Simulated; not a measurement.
## C (within 0.1 Å of P6₃/mmc, No. 194, 12 atoms in the cell; start mp-606949)

Level of theory: LDA (PAW).

Run with plane-wave cutoff 520 eV, 24×24×2 k mesh (along the axes of the cell as run), Fermi–Dirac smearing 0.05 eV, scalar-relativistic PAW data made under PBE.

Cell (relaxed at this level):

C is modelled in the hexagonal space group P6₃/mmc (No. 194), Pearson symbol hP12. Conventional cell: a = 2.4446 Å, b = 2.4446 Å, c = 29.1025 Å, α = 90.00°, β = 90.00°, γ = 120.00°. The flat graphene sheets lie in groups of three, with a wide empty gap between groups, so this is a stack of separated trilayers and not bulk graphite. Across that gap the groups hardly attract each other in LDA, so c is where the relaxation stopped and not an equilibrium length. C1 on 4f is surrounded by 3 C at 1.411 Å (trigonal planar). C2 on 4f is surrounded by 3 C at 1.411 Å (trigonal planar). C3 on 2b has 3 C at 1.411 Å (trigonal planar). C4 on 2d is surrounded by 3 C at 1.411 Å (trigonal planar). (Neighbours: up to the widest gap in distance over summed covalent radii, below 1.35, at either atom.)

```
Property                                              Result
--------  --------------------------------------------------
band gap  0.01 eV (under three smearing widths, so not firm)
Γ–Γ gap                                              6.23 eV
```

Computed values are for the static lattice.

The result took roughly 5 core-minutes.

A start named mp-… is a Materials Project structure, which need not be a measured phase.

The program is a code for electronic structure.
